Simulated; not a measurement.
## The (100) surface of silicon, c(4x2) alternately buckled dimers (bottom of the slab: dihydride, held)

These are r2SCAN, at the PBE geometry (plane waves to 500 eV, PAW) values and carry that method's errors.

Slab: 40 atoms, 10.7 Å thick at the start with caps and adatoms (thin: gaps and levels are the slab's own); k 4x4x1, smearing 0.025 eV, dipole-corrected; single point; on the structure that PBE left under its start's symmetry; no spin, no spin-orbit, no U. In PBE it is, or lies within 0.01 eV a 1x1 cell of, the lowest of the 5 structures of its composition computed so far; subsurface sites and larger cells were not tried.

```yaml
gap_of_the_slab_on_its_k_mesh: 0.44 eV
highest_filled_level_below_the_top_vacuum_level: 5.31 eV
cost: about 4 core-minutes (a rough figure)
```
